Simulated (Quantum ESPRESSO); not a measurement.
Relaxation of cell and atoms of Si₃N₄ (Fd-3m, 14 atoms in the cell) at several settings

```xyz
14
Lattice="0.0000 3.9971 3.9971 3.9971 0.0000 3.9971 3.9971 3.9971 0.0000" Properties=species:S:1:pos:R:3 pbc="T T T"
Si     0.9993     0.9993     0.9993
Si     0.9993     2.9978     2.9978
Si     2.9978     0.9993     2.9978
Si     2.9978     2.9978     0.9993
Si     5.9956     5.9956     5.9956
Si     3.9971     3.9971     3.9971
N      2.8987     2.8987     2.8987
N      2.8987     5.0955     5.0955
N      5.0955     2.8987     5.0955
N      5.0955     5.0955     2.8987
N      7.0940     7.0940     7.0940
N      7.0940     4.8972     4.8972
N      4.8972     7.0940     4.8972
N      4.8972     4.8972     7.0940
```

Base: PBE, GBRV 1.5 ultrasoft (PBE) pseudopotentials in Quantum ESPRESSO. Its settings: ecutwfc = 40 Ry; ecutrho = 200 Ry; occupations = smearing; smearing = fermi-dirac; degauss = 0.0099958 Ry; potentials = {Si: si_pbe_v1.uspp.F.UPF, N: n_pbe_v1.2.uspp.F.UPF}; K_POINTS = automatic 7 7 7 0 0 0; conv_thr = 1e-08 Ry; mixing_beta = 0.4. Starting volume 9.12 Å³ per atom.

Each line gives the change from the base single point and the result:

- calculation: scf → vc-relax; tprnfor: true → default; tstress: true → default: pressure -0.05 GPa; final cell a = 5.5087 Å, b = 5.5087 Å, c = 5.5087 Å, α = 60.00°, β = 60.00°, γ = 60.00°; final volume per atom 8.44 Å³; relaxation steps 4; free energy against the base single point -81.7 meV/atom.
- calculation: scf → vc-relax; tprnfor: true → default; tstress: true → default; ecutwfc: 40 Ry → 56 Ry; ecutrho: 200 Ry → 280 Ry: pressure -0.02 GPa; final cell a = 5.5078 Å, b = 5.5078 Å, c = 5.5078 Å, α = 60.00°, β = 60.00°, γ = 60.00°; final volume per atom 8.44 Å³; relaxation steps 4; free energy against the base single point -84.8 meV/atom.
- calculation: scf → vc-relax; tprnfor: true → default; tstress: true → default; ecutwfc: 40 Ry → 24 Ry; ecutrho: 200 Ry → 120 Ry: pressure -13.29 GPa; largest force (vector length) 0.134 eV/Å; final cell a = b = c = 5.400 Å, α = β = γ = 60.00°; final volume per atom 7.95 Å³; relaxation steps 4; free energy against the base single point 315.2 meV/atom.

The final pressure, forces and energy come from a last SCF run with the plane-wave basis rebuilt for the final cell. At 24 Ry the basis is far too small: the relaxation stopped at too small a cell because of Pulay stress, and the rebuilt basis shows the leftover -13.29 GPa. Where the cutoff differs from the base, the energy difference also holds the change of basis, which dominates at 24 Ry, so it isn't a relaxation energy.

The starting cell was generated: these elements placed on a structure prototype, without a prior relaxation; it need not be a known phase or ordering of this composition. Its lattice was rescaled by a random factor within 2.5 % of one. In the base run, forces exceed 1 eV/Å.
